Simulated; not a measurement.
# CaClF, pressure series

The reference is CaClF (space group P4/nmm, No. 129).

```xyz
6
Lattice="3.9070 0.0000 0.0000 0.0000 3.9070 0.0000 0.0000 0.0000 6.9588" Properties=species:S:1:pos:R:3 pbc="T T T"
Ca     0.0000     1.9535     5.6157
Ca     1.9535     0.0000     1.3431
Cl     1.9535     0.0000     4.4940
Cl     0.0000     1.9535     2.4648
F      1.9535     1.9535     0.0000
F      0.0000     0.0000     0.0000
```

Cell and atoms are relaxed at each pressure.

Method: PBE (plane waves to 420 eV, PAW, without spin-orbit coupling).

Computed cases, in order: 0 GPa (base); pressure 0.3 GPa; pressure 0.7 GPa; pressure 1.5 GPa; pressure 3 GPa; pressure 5 GPa; pressure 7.5 GPa; pressure 10 GPa.

Question: Between which two neighbouring cases does the gap turn between direct and indirect?

Answer: Between pressure 0.3 GPa (5.66 eV, indirect, M–Γ (73 % along) → Γ) and pressure 0.7 GPa (5.67 eV, direct at Γ). The whole series: 0 GPa (base): 5.66 eV, indirect, M–Γ (73 % along) → Γ; pressure 0.3 GPa: 5.66 eV, indirect, M–Γ (73 % along) → Γ; pressure 0.7 GPa: 5.67 eV, direct at Γ; pressure 1.5 GPa: 5.65 eV, direct at Γ; pressure 3 GPa: 5.62 eV, direct at Γ; pressure 5 GPa: 5.58 eV, direct at Γ; pressure 7.5 GPa: 5.54 eV, direct at Γ; pressure 10 GPa: 5.49 eV, direct at Γ.

Load acts through the strain it causes; cell and atoms are relaxed under it. Whether these cells are dynamically stable was not tested. Competing high-pressure phases were not computed.

The program is a first-principles code.
